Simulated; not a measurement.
For Nb₂C (P-3m1, No. 164; start mp-2318), LDA (plane waves, PAW) gives:

```
Quantity                         Result
------------------------------  -------
equilibrium lattice constant a  3.094 Å
c axis length                   4.916 Å
```

What does PBE-D4 (plane waves, PAW) give for the same quantities?


- lattice constant a: 3.122 Å (increases by 0.9 %)
- lattice parameter c: 4.958 Å (goes up by 0.9 %)

Changes are worked out from the printed values.

Unless a cell is named, each level is at its own relaxed cell (LDA 13.58, PBE-D4 13.95 Å³/atom).

Caveats: the relaxation could not lower the start's symmetry, so the cell can be a saddle point above a distorted one (LDA, PBE-D4). The program's density-functional and Hartree–Fock values are scalar-relativistic unless marked +SOC, with PAW data made under PBE.

A start named mp-… is a Materials Project structure, which can be a computed phase never made.
